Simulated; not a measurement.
## Pressure series in CsSnI3

The parent structure is CsSnI₃ in the cubic perovskite structure (space group Pm-3m, No. 221; a = 6.2713 Å).

Cell and atoms are relaxed at each pressure. The base cell, relaxed without load, keeps a residual pressure of about 0.11 GPa, so the step from it to 0.3 GPa is smaller than the labels suggest.

Method: PBE (PAW; 420 eV plane waves; without spin-orbit coupling).

```tsv
variant	band gap	shortest interatomic distance
base	0.45 eV	5.926 bohr
pressure −2 GPa	1.15 eV	6.373 bohr
pressure −1 GPa	0.78 eV	6.096 bohr
pressure 0.3 GPa	…	5.902 bohr
pressure 0.7 GPa	…	…
pressure 1.5 GPa	0.12 eV	5.781 bohr
pressure 3 GPa	zero	5.665 bohr
pressure 5 GPa	zero	5.549 bohr
pressure 7.5 GPa	zero	5.437 bohr
pressure 10 GPa	zero	5.348 bohr
```

Problem. Complete the table.

Solution. 
- pressure 0.3 GPa, band gap: 0.40 eV
- pressure 0.7 GPa, band gap: 0.30 eV
- pressure 0.7 GPa, shortest interatomic distance: 5.857 bohr

A case with no gap was solved on a k-mesh chosen for an insulator, which is coarse for it. Spin-orbit coupling, missing from the scalar runs, can matter with I. Load acts through the strain it causes; cell and atoms are relaxed under it. No phonon test of stability was made. No other phases were tried under pressure. The final runs are not spin-polarised. Many cubic perovskites are stable only at high temperature; tilts and polar distortions were not tested. A zero or small gap of CsSnI3 under pressure 0.7 GPa, CsSnI3 under pressure 1.5 GPa, CsSnI3 under pressure 3 GPa and CsSnI3 under pressure 5 GPa can be the functional's error rather than a property of the material.
